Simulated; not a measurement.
The reference is WC (space group P-6m2, No. 187; a = 2.9225 Å, c = 2.8462 Å; relaxed with 0.1 eV smearing). Axes: x lies along a and z along c of the hexagonal cell.

All numbers come from DFT with PBE, PAW potentials and a 420 eV plane-wave cutoff, spin-orbit coupling left out.

For the base:

The shortest interatomic distance comes out as 2.207 Å. The band gap is zero.

It is then changed as follows: tensor shear ε_xz = +1.43 % (engineering shear γ = 0.0286); the atoms relax in the strained cell.

Question: What does the calculation give for the stress after the change?

Answer: The stress (xx, yy, zz, yz, xz, xy; compression positive) is (0.4, 0.2, 0.4, 0.0, -8.5, 0.0) GPa.

Question: What happens to the shortest interatomic distance?

Answer: The shortest interatomic distance decreases by 0.026 Å, from 2.207 Å to 2.181 Å.

Question: Predict the new energy relative to the base.

Answer: The energy goes up by 8.0 meV/atom.

Question: Estimate the effect on the band gap.

Answer: The band gap remains zero.

Stability against distortions was not tested. The final runs are not spin-polarised.
